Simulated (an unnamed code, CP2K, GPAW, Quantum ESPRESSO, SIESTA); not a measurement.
**Code comparison for Rb (Im-3m, 1 atom in the cell)**

Self-consistent single point.

```
Rb
1.0
   -2.78262     2.78262     2.78262
    2.78262    -2.78262     2.78262
    2.78262     2.78262    -2.78262
Rb
1
Cartesian
  0.00000   0.00000   0.00000
```

All programs got the same cell, k-point mesh and kind of occupations (in the unnamed code's words: kpoints.mp_grid.grid = 11 11 11; scf.occupations.method = gaussian; scf.occupations.width = 0.02 Ry); potentials, basis and cutoffs are each program's usual ones.

```
code                                                                                                                                model  pressure (GPa)  k-points       cutoff
----------------  -----------------------------------------------------------------------------------------------------------------------  --------------  --------  -----------
CP2K                                                              PBE, GPW, DZVP-MOLOPT-SR-GTH basis, GTH-PBE potentials (GTH_POTENTIALS)            0.25       666  grid 500 Ry
Quantum ESPRESSO                                                                                PBE, PSlibrary PAW (PBE) pseudopotentials            0.17        56        40 Ry
unnamed                                                                                                            PBE, default PAW files            0.18        56      30.9 Ry
GPAW                                                                                         PBE, GPAW PAW datasets PBE (gpaw-data 1.0.1)            0.17        56       600 eV
SIESTA            GGA PBE, numerical atomic orbitals DZP, PseudoDojo PBE standard norm-conserving potentials (rewritten from UPF to PSML)            0.40       666  grid 350 Ry
```

The spread over the programs that give each value: pressure within 0.23 GPa.

The starting cell has typed, rounded lattice constants, without a prior relaxation at this level. Its lattice was rescaled by a random factor within 2.5 % of one.

### Question
Why do the programs differ, and what cannot be compared?

### Answer
Differences of this kind can come from the potentials, where these differ, and from what each basis and cutoff leave unconverged. The zero of total energies and Fermi levels follows the potentials and each program's conventions, so they are not compared here. CP2K and SIESTA use small atom-centred bases, whose incompleteness enters pressures, forces and empty levels differently from a plane-wave cutoff. The unnamed code's pressure is given at a fixed set of plane waves, as the other plane-wave codes print theirs. The unnamed code's smearing width matches the others to well under one per cent, so it doesn't explain the spread. The programs reduce the same mesh by symmetry to different extents, which changes the work and not the result.

Left out of this page: ABINIT (with a known weakness of the program); Elk and FLEUR (not drawn, or without a comparable value).

The unnamed code is an electronic-structure program.

Keys are those of the unnamed code.
